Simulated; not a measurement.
We consider TiS₂ (P-3m1, No. 164, 3 atoms in the cell; start mp-558110), described by r²SCAN0 (plane waves, PAW).

The input as run:

Input:
```yaml
crystal:
  lattice:
    - [2.875907023, -1.6752511025, 0.3854582417]
    - [2.875907023, 1.6752511025, 0.3854582417]
    - [-0.7443544916, 0.0, 5.5533988688]
  atoms:
    - { symbol: Ti, position: [0.0, 0.0, 0.0] }
    - { symbol: S, position: [0.3333350515, 0.3333350515, 0.2542831142] }
    - { symbol: S, position: [0.6666649485, 0.6666649485, 0.7457168858] }
basis:
  ecutwfc: 520
  ecutrho_ratio: 4
  xc_grid: 3
kpoints:
  mp_grid: { grid: [9, 9, 6] }
hamiltonian:
  xc: r2scan0
  dispersion: none
  pseudopotentials: { paw: { folder: ./paw }, kind: paw }
scf:
  occupations: { method: fermi_dirac, width: 0.01 }
  convergence: { dr2_threshold: 0.0000000003 }
output:
  forces: true
  stress: true
  eigenvalues: true
```

The run printed, among other lines:

```
WARN the atoms were moved onto the symmetric positions of the space group found under crystal.symmetry.tolerance 1.0e-5 (fractional …
WARN output.stress: scf.exx.energy_threshold = 1e-6 eV is looser than the 3e-8 eV advised for a stress under a hybrid functional (1e-8 eV for each atom of the …
Crystal: 3 atoms, lattice volume = 54.472 Å³
Basis set: ecut = 520 eV, 1473 PW (Γ), exchange–correlation on 75×75×135 points (27 copies of the dense FFT grid, shifted against one another)
Bands: 16, of which v1, the nominal top of the filled ones, is band 12 counted from 1 (11 counted from 0)
Symmetry: 12 space group operations
Space group: P-3m1 (ITA 164), of the structure as read, at distance tolerance 3.8e-5 Å
k-points: 62 of 486
Initial density: superposition of atomic densities (chi_scale 0.1, normalization cell, long waves kept (reshape's long-wave potential 0.06 eV rms))
Functional: x = r2scan, c = r2scan; τ floored in thin density (d = 2e-4 eV/Å³), warm-up for x = 0.75 r2scan + 0.25 exact, c = r2scan; τ floored in thin density (d = 2e-4 eV/Å³)
SCF iter   1: F=—  HF=-4321.425048 eV  |F-HF|=—  |Δ(HF+E_count)|=         —  Δρ=6.43e-2  dr2=7.75e0  dr2_τ=9.06e-2
SCF iter   2: F=—  HF=-4320.752749 eV  |F-HF|=—  |Δ(HF+E_count)|=   6.72e-1  Δρ=4.70e-2  dr2=1.78e0  dr2_τ=1.19e-1
  ...
SCF 1 converged in 14 iterations: F = -4320.437395 eV  dr2 = 2.16e-12
Crystal: 3 atoms, lattice volume = 54.472 Å³
Initial density: handed on by an earlier stage of this run
Functional: x = 0.75 r2scan + 0.25 exact, c = r2scan; τ floored in thin density (d = 2e-4 eV/Å³)
SCF 2 converged in 11 iterations: F = -4318.610273 eV  dr2 = 1.99e-10
Crystal: 3 atoms, lattice volume = 54.472 Å³
Crystal: 3 atoms, lattice volume = 54.472 Å³
Crystal: 3 atoms, lattice volume = 54.472 Å³
SCF iter   2: F=—  HF=-4318.635786 eV  |F-HF|=—  |Δ(HF+E_count)|=  8.21e-10  Δρ=1.09e-6  dr2=9.58e-10  dr2_τ=5.35e-11
SCF iter   3: F=-4318.635786 eV  HF=-4318.635786 eV  |F-HF|=1.82e-12  |Δ(HF+E_count)|=  9.37e-11  Δρ=5.84e-7  dr2=3.93e-11  dr2_τ=1.24e-11
SCF 5 converged in 3 iterations: F = -4318.635786 eV  dr2 = 3.93e-11
Free energy (F): -4318.635786 eV
Internal energy: -4318.635786 eV  (E = F + TS)
E sigma→0 (E₀):  -4318.635786 eV
Fermi energy:    8.531594 eV
--- Forces (eV/Å), atoms counted from 1 ---
  atom   1  Ti    -0.00000000    -0.00000000     0.00000000
  atom   2  S      0.04692082     0.00000000    -0.35006915
  atom   3  S     -0.04692082     0.00000000     0.35006915
--- Stress (GPa, compression-positive) ---
        3.844453      -0.000000       0.390240
       -0.000000       3.896758       0.000000
        0.390240      -0.000000       0.985236
  P = ⅓ Tr σ = 2.9088 GPa (29.088 kbar)
```

The PAW data were made under PBE.

Note: cell and atoms aren't relaxed at this level (largest force component 0.35 eV/Å, pressure 2.9 GPa). Note: the cell has widely spaced layers and the level no dispersion term, so their spacing and the moduli can rest on weak binding.

It cost very roughly 3 core-minutes of CPU time.

A start named mp-… is a Materials Project structure, which need not be a measured phase.
